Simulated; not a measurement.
Start of a relaxation of InTe on InTe on InTe (facing atoms over hollows or bridges; InTe a predicted or substrate-bound sheet, here free):

```yaml
crystal:
  lattice:
    - [4.31236, 0.00000, 0.00000]
    - [-2.15618, 3.73461, 0.00000]
    - [0.00000, 0.00000, 40.94000]
  atoms:
    - { symbol: Te, position: [0.66667, 0.33333, 0.21983] }
    - { symbol: In, position: [0.33333, 0.66667, 0.25354] }
    - { symbol: In, position: [0.33333, 0.66667, 0.32242] }
    - { symbol: Te, position: [0.66667, 0.33333, 0.35613] }
    - { symbol: Te, position: [0.00000, 0.00000, 0.43185] }
    - { symbol: In, position: [0.66667, 0.33333, 0.46556] }
    - { symbol: In, position: [0.66667, 0.33333, 0.53444] }
    - { symbol: Te, position: [0.00000, 0.00000, 0.56815] }
    - { symbol: Te, position: [0.33333, 0.66667, 0.64387] }
    - { symbol: In, position: [0.00000, 0.00000, 0.67758] }
    - { symbol: In, position: [0.00000, 0.00000, 0.74646] }
    - { symbol: Te, position: [0.33333, 0.66667, 0.78017] }
```

Level of theory: PBE+D3(BJ) (plane waves to 420 eV, PAW). Spin–orbit coupling is left out. Its k-point mesh 9×9×1, Fermi–Dirac width 0.01 eV. A dipole correction is on.

Held fixed: the whole cell; free forces relaxed under 0.012 eV/Å.

Question: What does it relax into, and how much energy is released?

Answer: The energy falls by 0.017 eV, and the end has space group P3m1, which the start had and the run cannot lower; the largest move of an atom within the cell is 0.050 Å (In3).

```yaml
crystal:
  lattice:
    - [4.31236, 0.00000, 0.00000]
    - [-2.15618, 3.73461, 0.00000]
    - [0.00000, 0.00000, 40.94000]
  atoms:
    - { symbol: Te, position: [0.66667, 0.33333, 0.21877] }
    - { symbol: In, position: [0.33333, 0.66667, 0.25309] }
    - { symbol: In, position: [0.33333, 0.66667, 0.32119] }
    - { symbol: Te, position: [0.66667, 0.33333, 0.35540] }
    - { symbol: Te, position: [0.00000, 0.00000, 0.43172] }
    - { symbol: In, position: [0.66667, 0.33333, 0.46602] }
    - { symbol: In, position: [0.66667, 0.33333, 0.53409] }
    - { symbol: Te, position: [0.00000, 0.00000, 0.56827] }
    - { symbol: Te, position: [0.33333, 0.66667, 0.64447] }
    - { symbol: In, position: [0.00000, 0.00000, 0.67881] }
    - { symbol: In, position: [0.00000, 0.00000, 0.74692] }
    - { symbol: Te, position: [0.33333, 0.66667, 0.78124] }
```
